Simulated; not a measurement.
A structure of Ni, three planes-slab on Bi-slab (a run towards one local minimum of the spacing) (layers strained to one cell; started ferromagnetic) off equilibrium:

```xyz
63
Lattice="8.8595 0.0000 0.0000 -4.4298 7.6726 0.0000 0.0000 0.0000 33.7390" Properties=species:S:1:pos:R:3 pbc="T T T"
Bi     0.0000     0.0000     9.0000
Bi    -2.2149     3.8363     9.0000
Bi     4.4298     0.0000     9.0000
Bi     2.2149     3.8363     9.0000
Bi     0.0000     2.5575    10.6000
Bi    -2.2149     6.3938    10.6000
Bi     4.4298     2.5575    10.6000
Bi     2.2149     6.3938    10.6000
Bi     2.2149     1.2788    12.9000
Bi     0.0000     5.1151    12.9000
Bi     6.6447     1.2788    12.9000
Bi     4.4298     5.1151    12.9000
Bi     0.0000     0.0000    14.5000
Bi    -2.2149     3.8363    14.5000
Bi     4.4298     0.0000    14.5000
Bi     2.2149     3.8363    14.5000
Bi     0.0000     2.5575    16.8000
Bi    -2.2149     6.3938    16.8000
Bi     4.4298     2.5575    16.8000
Bi     2.2149     6.3938    16.8000
Bi     2.2149     1.2788    18.4000
Bi     0.0000     5.1151    18.4000
Bi     6.6447     1.2788    18.4000
Bi     4.4298     5.1151    18.4000
Ni     0.0000     0.0000    20.7386
Ni    -0.6815     2.3608    20.7386
Ni    -1.3630     4.7216    20.7386
Ni    -2.0445     7.0824    20.7386
Ni     1.7038     1.7706    20.7386
Ni     1.0223     4.1314    20.7386
Ni     0.3407     6.4922    20.7386
Ni     4.0890     1.1804    20.7386
Ni     3.4075     3.5412    20.7386
Ni     2.7260     5.9020    20.7386
Ni     6.4743     0.5902    20.7386
Ni     5.7928     2.9510    20.7386
Ni     5.1113     5.3118    20.7386
Ni     7.8373     0.9837    22.7386
Ni    -1.7038     3.3445    22.7386
Ni    -2.3853     5.7053    22.7386
Ni     1.3630     0.3935    22.7386
Ni     0.6815     2.7543    22.7386
Ni     0.0000     5.1151    22.7386
Ni    -0.6815     7.4759    22.7386
Ni     3.0668     2.1641    22.7386
Ni     2.3853     4.5249    22.7386
Ni     1.7038     6.8857    22.7386
Ni     5.4520     1.5739    22.7386
Ni     4.7705     3.9347    22.7386
Ni     4.0890     6.2955    22.7386
Ni     0.3408     1.3771    24.7386
Ni    -0.3407     3.7379    24.7386
Ni    -1.0222     6.0987    24.7386
Ni     2.7260     0.7869    24.7386
Ni     2.0445     3.1477    24.7386
Ni     1.3630     5.5085    24.7386
Ni     5.1113     0.1967    24.7386
Ni     4.4298     2.5575    24.7386
Ni     3.7483     4.9183    24.7386
Ni     3.0668     7.2791    24.7386
Ni     6.8150     1.9673    24.7386
Ni     6.1335     4.3281    24.7386
Ni    -3.4075     6.6889    24.7386
```
Starting moments (μB, in the order of the record's atoms Bi Bi Bi Bi Bi Bi Bi Bi Bi Bi Bi Bi Bi Bi Bi Bi Bi Bi Bi Bi Bi Bi Bi Bi Ni Ni Ni Ni Ni Ni Ni Ni Ni Ni Ni Ni Ni Ni Ni Ni Ni Ni Ni Ni Ni Ni Ni Ni Ni Ni Ni Ni Ni Ni Ni Ni Ni Ni Ni Ni): 0.0 0.0 0.0 0.0 0.0 0.0 0.0 0.0 0.0 0.0 0.0 0.0 0.0 0.0 0.0 0.0 0.0 0.0 0.0 0.0 0.0 0.0 0.0 0.0 0.7 0.7 0.7 0.7 0.7 0.7 0.7 0.7 0.7 0.7 0.7 0.7 0.7 0.7 0.7 0.7 0.7 0.7 0.7 0.7 0.7 0.7 0.7 0.7 0.7 0.7 0.7 0.7 0.7 0.7 0.7 0.7 0.7 0.7 0.7 0.7.

Calculation: PBE+D3(BJ) (plane waves to 420 eV, PAW). Scalar-relativistic, without spin–orbit coupling. Its k-point mesh 4×4×1, Fermi–Dirac width 0.05 eV. A dipole correction is on.

Task: What forces act on the atoms (eV/Å, in the order given)?

Result: 
```
atom      Fx      Fy      Fz
----  ------  ------  ------
Bi1    0.000   0.000  -0.548
Bi2   -0.001   0.000  -0.544
Bi3    0.001   0.001  -0.544
Bi4    0.001  -0.001  -0.544
Bi5   -0.003  -0.004   0.347
Bi6   -0.002   0.005   0.347
Bi7    0.000   0.000   0.349
Bi8    0.005  -0.001   0.347
Bi9    0.001   0.000  -0.372
Bi10   0.000   0.000  -0.366
Bi11  -0.001   0.000  -0.372
Bi12   0.000  -0.001  -0.372
Bi13   0.000   0.000   0.560
Bi14   0.007  -0.002   0.538
Bi15  -0.005  -0.005   0.538
Bi16  -0.001   0.007   0.538
Bi17  -0.018  -0.013  -0.569
Bi18  -0.002   0.022  -0.569
Bi19   0.000   0.000  -0.500
Bi20   0.021  -0.009  -0.569
Bi21   0.255  -0.220   0.031
Bi22   0.000   0.000   0.793
Bi23   0.063   0.331   0.031
Bi24  -0.318  -0.111   0.031
Ni25   0.000   0.000  -0.143
Ni26   0.052   0.039  -0.243
Ni27  -0.134  -0.042  -0.089
Ni28   0.008  -0.065  -0.243
Ni29  -0.260   0.281   0.789
Ni30   0.104  -0.095  -0.089
Ni31   0.031   0.138  -0.089
Ni32   0.047  -0.013  -0.201
Ni33  -0.035  -0.035  -0.201
Ni34  -0.060   0.025  -0.243
Ni35  -0.114  -0.365   0.789
Ni36  -0.013   0.048  -0.201
Ni37   0.373   0.084   0.789
Ni38   0.046  -0.001   0.061
Ni39   0.002   0.020  -0.005
Ni40  -0.002   0.016  -0.022
Ni41  -0.024  -0.039   0.061
Ni42  -0.013  -0.010  -0.022
Ni43   0.000   0.000   0.114
Ni44   0.017  -0.012  -0.005
Ni45   0.050   0.050   0.054
Ni46  -0.019  -0.008  -0.005
Ni47   0.015  -0.006  -0.022
Ni48  -0.068   0.018   0.054
Ni49   0.018  -0.068   0.054
Ni50  -0.022   0.040   0.061
Ni51   0.018   0.007   0.040
Ni52  -0.007  -0.003   0.039
Ni53   0.001   0.008   0.039
Ni54  -0.012   0.004   0.024
Ni55  -0.003  -0.001   0.012
Ni56   0.006  -0.005   0.039
Ni57   0.003  -0.002   0.012
Ni58   0.000   0.000   0.069
Ni59   0.010   0.009   0.024
Ni60  -0.015   0.012   0.040
Ni61   0.003  -0.013   0.024
Ni62   0.001   0.004   0.012
Ni63  -0.003  -0.019   0.040
```
